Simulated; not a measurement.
Start of a relaxation of zinc-blende InP (1 1 1) on zinc-blende BN (1 1 1) (film strained to the substrate, started from cuts of the bulks and a machine-learned relaxation; slabs B21N21 and In4P4, which can lie off the formulas), prepared with a machine-learned potential:

```yaml
crystal:
  lattice:
    - [4.43950, 0.00000, -0.00617]
    - [-2.21975, 3.84472, 0.01470]
    - [0.88397, -0.87228, 29.50669]
  atoms:
    - { symbol: B, position: [0.00095, 0.12019, 0.04102] }
    - { symbol: B, position: [0.67016, 0.45568, 0.03141] }
    - { symbol: B, position: [0.33322, 0.78654, 0.04104] }
    - { symbol: B, position: [0.99141, 0.46604, 0.10897] }
    - { symbol: B, position: [0.66108, 0.79656, 0.10889] }
    - { symbol: B, position: [0.33082, 0.13574, 0.10888] }
    - { symbol: B, position: [0.98855, 0.81314, 0.17949] }
    - { symbol: B, position: [0.65493, 0.14600, 0.17951] }
    - { symbol: B, position: [0.32132, 0.47950, 0.17949] }
    - { symbol: B, position: [0.98153, 0.15998, 0.25022] }
    - { symbol: B, position: [0.64809, 0.49322, 0.25014] }
    - { symbol: B, position: [0.31487, 0.82665, 0.25021] }
    - { symbol: B, position: [0.97513, 0.50788, 0.32100] }
    - { symbol: B, position: [0.64224, 0.84078, 0.32101] }
    - { symbol: B, position: [0.30859, 0.17422, 0.32100] }
    - { symbol: B, position: [0.97300, 0.85951, 0.39225] }
    - { symbol: B, position: [0.63621, 0.18578, 0.39188] }
    - { symbol: B, position: [0.29944, 0.52259, 0.39188] }
    - { symbol: B, position: [0.97126, 0.20613, 0.46487] }
    - { symbol: B, position: [0.61850, 0.52501, 0.45989] }
    - { symbol: B, position: [0.29779, 0.87915, 0.46486] }
    - { symbol: N, position: [0.99850, 0.45495, 0.05125] }
    - { symbol: N, position: [0.66589, 0.78799, 0.05200] }
    - { symbol: N, position: [0.33394, 0.12284, 0.05118] }
    - { symbol: N, position: [0.99435, 0.80370, 0.12441] }
    - { symbol: N, position: [0.65971, 0.13446, 0.12442] }
    - { symbol: N, position: [0.32510, 0.46904, 0.12442] }
    - { symbol: N, position: [0.98676, 0.14945, 0.19597] }
    - { symbol: N, position: [0.65344, 0.48279, 0.19587] }
    - { symbol: N, position: [0.32013, 0.81613, 0.19596] }
    - { symbol: N, position: [0.97978, 0.49684, 0.26711] }
    - { symbol: N, position: [0.64676, 0.82980, 0.26711] }
    - { symbol: N, position: [0.31344, 0.16348, 0.26711] }
    - { symbol: N, position: [0.97532, 0.84600, 0.33821] }
    - { symbol: N, position: [0.64053, 0.17650, 0.33801] }
    - { symbol: N, position: [0.30589, 0.51112, 0.33801] }
    - { symbol: N, position: [0.96629, 0.19419, 0.40995] }
    - { symbol: N, position: [0.63610, 0.52706, 0.40760] }
    - { symbol: N, position: [0.30228, 0.85793, 0.40995] }
    - { symbol: N, position: [0.95572, 0.54804, 0.48102] }
    - { symbol: N, position: [0.63521, 0.86842, 0.48095] }
    - { symbol: N, position: [0.29800, 0.21010, 0.47895] }
    - { symbol: In, position: [0.75439, 0.60409, 0.63717] }
    - { symbol: In, position: [0.08021, 0.28561, 0.74107] }
    - { symbol: In, position: [0.39427, 0.96028, 0.84682] }
    - { symbol: In, position: [0.68947, 0.49094, 0.95296] }
    - { symbol: P, position: [0.72482, 0.64998, 0.52230] }
    - { symbol: P, position: [0.08669, 0.27254, 0.65174] }
    - { symbol: P, position: [0.41118, 0.95523, 0.76035] }
    - { symbol: P, position: [0.72692, 0.62757, 0.87069] }
```

These are PBE (plane waves to 420 eV, PAW) values and carry that method's errors. Scalar-relativistic, without spin–orbit coupling; the runs are not spin-polarised. Its k-point mesh 6×6×1, Fermi–Dirac width 0.05 eV.

Held fixed: cell quantities a, b, gamma; free forces relaxed under 0.04 eV/Å.

### Question
What does it relax into, and how much energy is released?

### Answer
The energy falls by 2.376 eV, and the end has space group P1.

```yaml
crystal:
  lattice:
    - [4.43769, -0.00059, -0.12689]
    - [-2.21975, 3.84472, 0.01433]
    - [0.08023, -1.33603, 28.69248]
  atoms:
    - { symbol: B, position: [0.90285, 0.05377, 0.02958] }
    - { symbol: B, position: [0.57442, 0.39700, 0.02956] }
    - { symbol: B, position: [0.24370, 0.72936, 0.03829] }
    - { symbol: B, position: [0.93632, 0.42382, 0.10471] }
    - { symbol: B, position: [0.60424, 0.75911, 0.10521] }
    - { symbol: B, position: [0.27136, 0.09396, 0.10470] }
    - { symbol: B, position: [0.96592, 0.79143, 0.17796] }
    - { symbol: B, position: [0.63250, 0.12542, 0.17802] }
    - { symbol: B, position: [0.29853, 0.45751, 0.17802] }
    - { symbol: B, position: [0.99419, 0.15715, 0.25119] }
    - { symbol: B, position: [0.66098, 0.49072, 0.25117] }
    - { symbol: B, position: [0.32761, 0.82392, 0.25118] }
    - { symbol: B, position: [0.02285, 0.52317, 0.32439] }
    - { symbol: B, position: [0.68961, 0.85638, 0.32439] }
    - { symbol: B, position: [0.35618, 0.18972, 0.32433] }
    - { symbol: B, position: [0.05360, 0.89105, 0.39789] }
    - { symbol: B, position: [0.71776, 0.22034, 0.39746] }
    - { symbol: B, position: [0.38290, 0.55527, 0.39744] }
    - { symbol: B, position: [0.08882, 0.25755, 0.47320] }
    - { symbol: B, position: [0.73444, 0.57500, 0.46774] }
    - { symbol: B, position: [0.41452, 0.93001, 0.47345] }
    - { symbol: N, position: [0.91585, 0.40044, 0.04773] }
    - { symbol: N, position: [0.57877, 0.73468, 0.05030] }
    - { symbol: N, position: [0.24888, 0.06663, 0.04778] }
    - { symbol: N, position: [0.94478, 0.76672, 0.12239] }
    - { symbol: N, position: [0.61085, 0.10099, 0.12262] }
    - { symbol: N, position: [0.27667, 0.43267, 0.12262] }
    - { symbol: N, position: [0.97243, 0.13247, 0.19579] }
    - { symbol: N, position: [0.63930, 0.46617, 0.19578] }
    - { symbol: N, position: [0.30592, 0.79926, 0.19574] }
    - { symbol: N, position: [0.00104, 0.49856, 0.26896] }
    - { symbol: N, position: [0.66793, 0.83166, 0.26898] }
    - { symbol: N, position: [0.33454, 0.16512, 0.26893] }
    - { symbol: N, position: [0.03116, 0.86560, 0.34228] }
    - { symbol: N, position: [0.69612, 0.19668, 0.34207] }
    - { symbol: N, position: [0.36220, 0.53062, 0.34205] }
    - { symbol: N, position: [0.05659, 0.23256, 0.41589] }
    - { symbol: N, position: [0.72471, 0.56330, 0.41403] }
    - { symbol: N, position: [0.39438, 0.89495, 0.41596] }
    - { symbol: N, position: [0.07873, 0.60623, 0.48963] }
    - { symbol: N, position: [0.76649, 0.92349, 0.48998] }
    - { symbol: N, position: [0.42295, 0.26540, 0.48602] }
    - { symbol: In, position: [0.49337, 0.44929, 0.60361] }
    - { symbol: In, position: [0.92463, 0.24580, 0.72316] }
    - { symbol: In, position: [0.31066, 0.97003, 0.84035] }
    - { symbol: In, position: [0.71264, 0.69253, 0.95621] }
    - { symbol: P, position: [0.95613, 0.80498, 0.54013] }
    - { symbol: P, position: [0.85490, 0.16617, 0.63353] }
    - { symbol: P, position: [0.26981, 0.92510, 0.75028] }
    - { symbol: P, position: [0.65446, 0.64755, 0.86780] }
```
